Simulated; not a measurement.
Consider W in the bcc (W type) structure (space group Im-3m, No. 229; a = 3.184 Å; relaxed with 0.1 eV smearing). Axes: x, y, z lie along the cube axes.

One thing is altered: tensor shear ε_xz = +0.86 % (engineering shear γ = 0.0172), atoms relaxed at fixed cell.

Levels (PAW, earlier PAW set): PBE (420 eV, no SOC); r2SCAN (500 eV, no spin-orbit coupling).

The geometry is relaxed with PBE.

| Quantity | Result |
|---|---|
| PBE pressure | 0.1 GPa |

### Question
Predict the pressure from r2SCAN.

### Answer
The pressure decreases by 4.3 GPa to -4.2 GPa.

Single points use the geometry relaxed with PBE. Their cutoffs differ, which shifts pressures a little. The cells carry an imposed strain or load. Whether these cells are dynamically stable was not tested. All final runs are without spin polarisation.
